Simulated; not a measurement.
## A computed series for Cd: alloy series

Consider Cd in the hcp (Mg type) structure (space group P6_3/mmc, No. 194; a = 3.016 Å, c = 5.819 Å).

The other end (x = 1) is Be in the hcp (Mg type) structure (space group P6_3/mmc, No. 194): 7.91 Å³/atom, gap zero.

Be replaces a fraction x of Cd; each row is one arrangement (x, atoms in the cell, starting space group or random), fully relaxed.

All numbers come from an electronic-structure code, PBE, PAW, cutoff 420 eV, no SOC.

Notes on the quantities. mixing energy: to 0.01 eV only: unlike meshes or grids; deviation of the volume from the linear: Vegard-type) interpolation.

```json
[
 {"change": "base", "mixing energy": "–", "density": "8.14 g/cm³", "deviation of the volume from the linear": "–"},
 {"change": "x(Be) = 0.375, 8 atoms, P3m1", "mixing energy": "?", "density": "6.98 g/cm³", "deviation of the volume from the linear": "+1.3 %"},
 {"change": "x(Be) = 0.5, 8 atoms, Pmm2", "mixing energy": "+0.38 eV/atom", "density": "6.27 g/cm³", "deviation of the volume from the linear": "+4.4 %"},
 {"change": "x(Be) = 0.75, 8 atoms, Pmmn", "mixing energy": "+0.20 eV/atom", "density": "4.90 g/cm³", "deviation of the volume from the linear": "+1.3 %"},
 {"change": "x(Be) = 0.75, 4 atoms, Pmm2", "mixing energy": "+0.38 eV/atom", "density": "4.87 g/cm³", "deviation of the volume from the linear": "+1.9 %"}
]
```

**Question.** Fill in the withheld entries from the trend.

**Answer.** 
- x(Be) = 0.375, 8 atoms, P3m1, mixing energy: +0.34 eV/atom

Each cell is one ordered arrangement of few atoms, which overstates ordering effects compared with a random alloy. Whether these cells are dynamically stable was not tested. Pure Be keeps the hcp structure, and the cell at x(Be) = 0.375 stays hexagonal. In the three orthorhombic cells (x(Be) = 0.5 and both at 0.75) the cell changed shape so far on relaxing that it is another structure.
